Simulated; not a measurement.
Consider a 16-atom cell of (Y,La)N in a hypothetical wurtzite-derived structure (YN and LaN themselves form rock salt), started from a flattened form with metal and N atoms in nearly the same planes, site fractions Y 0.500, La 0.500, short-range order -0.17 among the nearest mixed sites of the first mixed sublattice (0 is random, a negative value favours unlike neighbours), space group P1 at the end. Its start:

```
CELL_PARAMETERS angstrom
      8.30067     0.00467    -0.00036
      0.00406     7.23997    -0.00356
     -0.00012    -0.00425     5.13337
ATOMIC_POSITIONS crystal
  Y  0.99530 0.34090 0.93547
  Y  0.50473 0.32648 0.93764
  La 0.24658 0.82929 0.93950
  La 0.75274 0.84230 0.93745
  La 0.24474 0.17073 0.43625
  Y  0.75514 0.17486 0.43599
  La 0.50530 0.65627 0.43986
  Y  0.99541 0.66250 0.43751
  N  0.98803 0.34417 0.43548
  N  0.51143 0.32097 0.43649
  N  0.23661 0.81800 0.44102
  N  0.76563 0.84796 0.44074
  N  0.24759 0.18601 0.94115
  N  0.75308 0.18317 0.93505
  N  0.50040 0.64206 0.94086
  N  0.99729 0.65434 0.93755
```

Computed with PBE (plane waves to 420 eV, PAW). Scalar-relativistic, without spin–orbit coupling; PBE gaps are too small against experiment. Its k-point mesh 3×4×4, Fermi–Dirac width 0.01 eV.

**Question.** Predict the alloy's volume, bond lengths and gap.

**Answer.** The volume per atom is 19.73 Å³, the La–N bonds (within 1.22 times the sum of covalent radii) is 2.572 Å on average, from 2.394 to 3.045 (20) and the N–Y bonds (within 1.22 times the sum of covalent radii) is 2.306 Å on average, from 2.273 to 2.348 (16). The PBE gap over the mesh and listed points off it is 1.70 eV.
